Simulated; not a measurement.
**Response to strain in CaSe**

The reference is CaSe in the rock salt structure (space group Fm-3m, No. 225; a = 5.958 Å). Axes: x, y, z lie along the cube axes.

Strains are applied to the cell and any free atomic positions relax.

Calculations: PBE, no SOC.

Notes on the quantities. energy relative to the base: free energy F.

```json
[
 {"uniaxial strain ε_zz (%)": "0", "energy relative to the base (meV/atom)": "0.0"},
 {"uniaxial strain ε_zz (%)": "0.5", "energy relative to the base (meV/atom)": "0.2"},
 {"uniaxial strain ε_zz (%)": "1", "energy relative to the base (meV/atom)": "0.8"},
 {"uniaxial strain ε_zz (%)": "1.5", "energy relative to the base (meV/atom)": "1.8"},
 {"uniaxial strain ε_zz (%)": "2", "energy relative to the base (meV/atom)": "?"},
 {"uniaxial strain ε_zz (%)": "2.5", "energy relative to the base (meV/atom)": "4.8"},
 {"uniaxial strain ε_zz (%)": "3", "energy relative to the base (meV/atom)": "6.8"}
]
```

### Question
Fit ΔE = Aε² + Bε³ (ε in %) to the rows shown and predict the withheld row.

### Answer
Least squares on the printed values gives A = 0.835 and B = -0.027 meV/atom (largest residual 0.0 meV/atom); this predicts 3.1 meV/atom, and the run gives 3.2 meV/atom, in agreement.

No phonon test of stability was made.
